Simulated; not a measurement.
A geometry from early in the relaxation of a constructed model of the (110) surface of bcc W, p(2x2) surface alloy, Pd on one W site of the top plane (bottom of the slab: a bare face, its two planes held).

```yaml
crystal:
  lattice:
    - [5.51535, 0.00000, 0.00000]
    - [-1.83845, 5.19992, 0.00000]
    - [0.00000, 0.00000, 27.50000]
  atoms:
    - { symbol: W, position: [0.25000, 0.25000, 0.29593] }
    - { symbol: W, position: [0.25000, 0.75000, 0.29593] }
    - { symbol: W, position: [0.75000, 0.25000, 0.29593] }
    - { symbol: W, position: [0.75000, 0.75000, 0.29593] }
    - { symbol: W, position: [0.50000, 0.50000, 0.37781] }
    - { symbol: W, position: [0.50000, 0.00000, 0.37781] }
    - { symbol: W, position: [0.00000, 0.50000, 0.37781] }
    - { symbol: W, position: [0.00000, 0.00000, 0.37781] }
    - { symbol: W, position: [0.75000, 0.75000, 0.45969] }
    - { symbol: W, position: [0.75000, 0.25000, 0.45969] }
    - { symbol: W, position: [0.25000, 0.75000, 0.45969] }
    - { symbol: W, position: [0.25000, 0.25000, 0.45969] }
    - { symbol: W, position: [0.00000, 0.00000, 0.54157] }
    - { symbol: W, position: [0.00000, 0.50000, 0.54157] }
    - { symbol: W, position: [0.50000, 0.00000, 0.54157] }
    - { symbol: W, position: [0.50000, 0.50000, 0.54157] }
    - { symbol: W, position: [0.25000, 0.25000, 0.62344] }
    - { symbol: W, position: [0.25000, 0.75000, 0.62344] }
    - { symbol: W, position: [0.75000, 0.25000, 0.62344] }
    - { symbol: W, position: [0.75000, 0.75000, 0.62344] }
    - { symbol: Pd, position: [0.50000, 0.50000, 0.70407] }
    - { symbol: W, position: [0.50000, 0.00000, 0.70407] }
    - { symbol: W, position: [0.00000, 0.50000, 0.70407] }
    - { symbol: W, position: [0.00000, 0.00000, 0.70407] }
```

Set-up: 24 atoms, 11.2 Å thick at the start; mesh 7x7x1; 0.1 eV smearing; dipole correction on; one frame; symmetry of the start imposed; no spin, no spin-orbit, no U.

Q: Which of the free atoms feel forces over three tenths of the largest in PBE, and what are they? Held atoms (counted from 1): 1, 2, 3, 4, 5, 6, 7, 8.

A: 

```json
[
 {"atom": "W18", "Fx (eV/Å)": "0.38", "Fy": "-0.27", "Fz": "0.95"},
 {"atom": "W19", "Fx (eV/Å)": "-0.38", "Fy": "0.27", "Fz": "0.95"},
 {"atom": "W22", "Fx (eV/Å)": "0.00", "Fy": "0.00", "Fz": "-0.91"},
 {"atom": "W23", "Fx (eV/Å)": "0.00", "Fy": "0.00", "Fz": "-0.91"},
 {"atom": "W24", "Fx (eV/Å)": "0.00", "Fy": "0.00", "Fz": "-0.79"},
 {"atom": "W17", "Fx (eV/Å)": "-0.23", "Fy": "-0.33", "Fz": "0.24"},
 {"atom": "W20", "Fx (eV/Å)": "0.23", "Fy": "0.33", "Fz": "0.24"},
 {"atom": "Pd21", "Fx (eV/Å)": "0.00", "Fy": "0.00", "Fz": "0.42"}
]
```
